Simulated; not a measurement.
TeO2 (within 0.1 Å of P4₁2₁2, No. 92, 12 atoms in the cell; start mp-561224)

Method: r²SCAN (PAW).

Numerical settings: plane-wave cutoff 500 eV, 8×8×6 k mesh (along the axes of the cell as run), Fermi–Dirac smearing 0.05 eV, scalar-relativistic PAW data made under PBE.

Cell (relaxed at this level):

```
CELL_PARAMETERS angstrom
      4.84794     0.00000     0.00000
      0.00000     4.84226     0.00000
      0.00000     0.00000     7.70225
ATOMIC_POSITIONS crystal
  Te 0.72006 0.52988 0.37497
  Te 0.77994 0.47012 0.87497
  Te 0.22006 0.97012 0.62503
  Te 0.27994 0.02988 0.12503
  O  0.51150 0.13922 0.94090
  O  0.98850 0.86078 0.44090
  O  0.01150 0.36078 0.05910
  O  0.48850 0.63922 0.55910
  O  0.38863 0.26232 0.30900
  O  0.11137 0.73768 0.80900
  O  0.88863 0.23768 0.69100
  O  0.61137 0.76232 0.19100
```

| Item | Result |
|---|---|
| band gap | 3.44 eV (on the SCF k mesh) |

Spin–orbit coupling is not included.

Computed values are for the static lattice.

Computing time: very roughly 21 core-minutes.

A start named mp-… is a Materials Project structure, which need not be a measured phase.
